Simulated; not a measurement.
A set of related cells and their work function (top / bottom face where they differ).

Cell A: a slab of TiC (rock salt, Fm-3m) cut along (100), 12 atoms, oblique cell of 3.06 × 4.33 Å (9.4 Å²), symmetry P4/nmm, 10.9 Å thick under 16 Å of vacuum, in-plane vectors held at the crystal's; planes from bottom to top: TiC × 6; all atoms within 0.5 Å of the crystal's sites, so no reconstruction; spin state with PBE: run without spin, k-point mesh 14×10×1.
```
TiC
1.0
    3.06349     0.00000     0.00000
   -3.06349     3.06349     0.00000
    0.00000     0.00000    26.83106
C Ti
6 6
Cartesian
  0.00000   0.00000   7.96086
 -1.53174   1.53174  10.15697
  0.00000   0.00000  12.32219
 -1.53174   1.53174  14.50887
  0.00000   0.00000  16.67409
 -1.53174   1.53174  18.87020
  0.00000   0.00000  10.18878
 -1.53174   1.53174   8.07957
  0.00000   0.00000  14.49363
 -1.53174   1.53174  12.33743
  0.00000   0.00000  18.75149
 -1.53174   1.53174  16.64228
```

Cell B: a slab of TiC (rock salt, Fm-3m) cut along (100), 13 atoms, oblique cell of 3.06 × 4.33 Å (9.4 Å²), symmetry P4mm, 12.7 Å thick under 16 Å of vacuum, in-plane vectors held at the crystal's; planes from bottom to top: TiC × 6 | O; added, foreign or displaced atoms, above the top plane: O bound to 1 Ti at 1.69 Å, one O per surface Ti (a full layer), held straight above it by symmetry, so this may be a saddle and not a stable site; spin state with PBE: run without spin, k-point mesh 14×10×1.
```
Ti6C6O
1.0
    3.06349     0.00000     0.00000
   -3.06349     3.06349     0.00000
    0.00000     0.00000    28.68148
C Ti O
6 6 1
Direct
  0.00000   0.00000   0.27752
  0.00000   0.50000   0.35376
  0.00000   0.00000   0.42912
  0.00000   0.50000   0.50506
  0.00000   0.00000   0.57865
  0.00000   0.50000   0.65594
  0.00000   0.00000   0.35468
  0.00000   0.50000   0.28133
  0.00000   0.00000   0.50528
  0.00000   0.50000   0.42973
  0.00000   0.00000   0.66164
  0.00000   0.50000   0.58087
  0.00000   0.00000   0.72040
```

Plane-wave PAW calculations with the program, its PAW set soft_1, cutoff 420 eV, 500 eV for r2SCAN. The structures are at rest with PBE, within the held lattices; other levels are single points on them. Neutral cells; Fermi-Dirac smearing of at most 0.05 eV in the solids, energies taken to zero width. The lattices are those relaxed with PBE, so at other levels the solids can be strained, which adds to the spread. No structure search was made; lower ones may exist. Values are for these cell sizes. A dispersion term ran beside these levels; it doesn't touch the electrons. Vacuum level less Fermi level; the slabs are metallic.

Q: What does r2SCAN give for the work function (top / bottom face where they differ) of each cell (eV)?

A: 
| cell | r2SCAN |
|---|---|
| A | 4.57 |
| B | 9.49 / 4.43 |

With r2SCAN the top face's value of B exceeds that of A by 4.92 eV.

Q: And at the other levels?

A: 
| system | PBE |
|---|---|
| A | 4.50 |
| B | 9.17 / 4.36 |

With PBE the top face's value of B exceeds that of A by 4.67 eV.
